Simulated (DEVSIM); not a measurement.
Device: Ti/Ta2O5/SiO2/n-Si capacitor, at 400 K.

```tsv
layer (left to right)	material	thickness (nm)	Nd (cm⁻³)
1	Ta2O5	7.20	-
2	SiO2	0.730	-
3	Si	520	1.2e18
```

Metal gate on the left, work function 4.33 eV. Fixed charge at the semiconductor interface -8e11 cm⁻² (in units of +e); no interface traps.

Constants are typed, rounded textbook-type inputs, not results; the design itself was drawn at random and stands for no fabricated device. Values at 300 K; Nc and Nv go as T^1.5, mobilities as T to minus their exponent, the gap by Varshni's rule with the affinity fixed.

| parameter | Ta2O5 | SiO2 | Si |
|---|---|---|---|
| gap (eV) | 4.4 | 9 | 1.124 |
| affinity (eV) | 3.3 | 0.9 | 4.05 |
| permittivity | 24 | 3.9 | 11.7 |
| Nc (cm⁻³) | - | - | 2.86e19 |
| Nv (cm⁻³) | - | - | 3.1e19 |
| Varshni α (eV/K) | - | - | 0.000473 |
| Varshni β (K) | - | - | 636 |

Simulated with DEVSIM: 1D Poisson equation in equilibrium, Boltzmann statistics, complete ionisation; no quantum confinement or tunnelling. Metal contacts follow the ideal Schottky-Mott rule: no Fermi-level pinning, no interface dipoles.

Question: Give the band bending (positive: bands bend down) and minority sheet density.

Answer: 
```json
[
 {"Vg (V)": "-1.2", "ψs (V)": "-0.957", "minority carriers (cm⁻²)": "1.6e12"},
 {"Vg (V)": "-0.9", "ψs (V)": "-0.816", "minority carriers (cm⁻²)": "3.4e10"},
 {"Vg (V)": "-0.6", "ψs (V)": "-0.572", "minority carriers (cm⁻²)": "< 1e8"},
 {"Vg (V)": "-0.3", "ψs (V)": "-0.336", "minority carriers (cm⁻²)": "< 1e8"},
 {"Vg (V)": "0", "ψs (V)": "-0.123", "minority carriers (cm⁻²)": "< 1e8"},
 {"Vg (V)": "0.3", "ψs (V)": "0.029", "minority carriers (cm⁻²)": "< 1e8"},
 {"Vg (V)": "0.6", "ψs (V)": "0.105", "minority carriers (cm⁻²)": "< 1e8"}
]
```
